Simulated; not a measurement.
This concerns the energy of the reaction as written. Reaction: 2 cell B → cell A. The sign is products less reactants.

Cell A: a slab of WSe2 (P6₃/mmc) cut along (0001), 6 atoms, hexagonal cell of 3.28 Å (9.3 Å²), symmetry P-3m1, 9.8 Å thick under 15 Å of vacuum, in-plane vectors held at the crystal's; planes from bottom to top: (Se | W | Se) × 2, in two layers with no bond between them; all atoms within 0.5 Å of the crystal's sites, so no reconstruction; spin state with PBE: run without spin, k-point mesh 10×10×1.
```xyz
6
Lattice="3.2790 0.0000 0.0000 -1.6395 2.8397 0.0000 0.0000 0.0000 25.2465" Properties=species:S:1:pos:R:3 pbc="T T T"
Se     1.6395     0.9466     7.7377
W      0.0000     1.8932     9.4238
Se     1.6395     0.9466    11.1092
Se     0.0000     1.8932    14.1373
W      1.6395     0.9466    15.8227
Se     0.0000     1.8932    17.5088
```

Cell B: a layer of WSe2 (P6₃/mmc), 3 atoms, hexagonal cell of 3.28 Å (9.3 Å²), symmetry P-6m2, 3.4 Å thick under 16 Å of vacuum, in-plane vectors held at the crystal's; planes from bottom to top: Se | W | Se; all atoms within 0.5 Å of the crystal's sites, so no reconstruction; spin state with PBE: run without spin, k-point mesh 10×10×1.
```xyz
3
Lattice="3.2790 0.0000 0.0000 -1.6395 2.8397 0.0000 0.0000 0.0000 19.1449" Properties=species:S:1:pos:R:3 pbc="T T T"
Se     1.6395     0.9466     7.8854
W      0.0000     1.8932     9.5725
Se     1.6395     0.9466    11.2595
```

All numbers come from an electronic-structure code, plane waves with PAW, the program's default PAW set, cutoff 420 eV, 500 eV for r2SCAN. The structures are at rest with PBE+D3(BJ), within the held lattices; other levels are single points on them. HSE06 runs on coarser k-point meshes, mended by the PBE difference between the two meshes. Neutral cells; Fermi-Dirac smearing of at most 0.05 eV in the solids, energies taken to zero width. The lattices are those relaxed with PBE+D3(BJ), so at other levels the solids can be strained, which adds to the spread. A dispersion term (D3(BJ), or D4 for r2SCAN) was computed beside these levels and is taken off wherever the name lacks it. No zero-point or thermal terms. No structure search was made; lower ones may exist. The runs are scalar-relativistic, without spin-orbit coupling. The d electrons get no Hubbard U. Values are for these cell sizes.

Question: Predict the value from PBE.

Answer: 0.06 eV, for 2 cell B → cell A.

Question: List the value at the remaining levels and say how far they part.

Answer: 
```tsv
Method	value (eV)	less PBE
PBE+D3(BJ)	-0.33	-0.39
r2SCAN	-0.01	-0.07
r2SCAN+D4	-0.17	-0.23
HSE06	0.05	-0.01
```

The levels span 0.39 eV, from PBE+D3(BJ) (-0.33) to PBE (0.06). They disagree on the sign.
